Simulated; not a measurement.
```
CELL_PARAMETERS angstrom
      3.84705     0.00000     0.00000
     -1.92352     3.33164     0.00000
      0.00000     0.00000    37.77358
ATOMIC_POSITIONS crystal
  Zn 0.00000 0.00000 0.00009
  S  0.00000 0.00000 0.06258
  Zn 0.66667 0.33333 0.08342
  S  0.66667 0.33333 0.14581
  Zn 0.33333 0.66667 0.16663
  S  0.33333 0.66667 0.22903
  Zn 0.00000 0.00000 0.24997
  S  0.00000 0.00000 0.31247
  Zn 0.33333 0.66667 0.33343
  S  0.33333 0.66667 0.39592
  Zn 0.00000 0.00000 0.41675
  S  0.00000 0.00000 0.47915
  Zn 0.66667 0.33333 0.49996
  S  0.66667 0.33333 0.56236
  Zn 0.33333 0.66667 0.58330
  S  0.33333 0.66667 0.64580
  Zn 0.66667 0.33333 0.66676
  S  0.66667 0.33333 0.72925
  Zn 0.33333 0.66667 0.75009
  S  0.33333 0.66667 0.81248
  Zn 0.00000 0.00000 0.83329
  S  0.00000 0.00000 0.89570
  Zn 0.66667 0.33333 0.91663
  S  0.66667 0.33333 0.97913
```

Level of theory: PBE (plane waves to 420 eV, PAW). Scalar-relativistic, without spin–orbit coupling; PBE gaps are too small against experiment. Its k-point mesh 9×9×1, Fermi–Dirac width 0.01 eV.

Q: Which polytype is this, and how does it compare with the cubic form?

A: ZnS 12R (hcch), stacking ACBABACBCBAC, hexagonality 50 %, space group R3m (a stacking that need not occur in nature); +1.4 meV/atom against 3C, layer spacing over a = 0.8182 (ideal 0.8165).
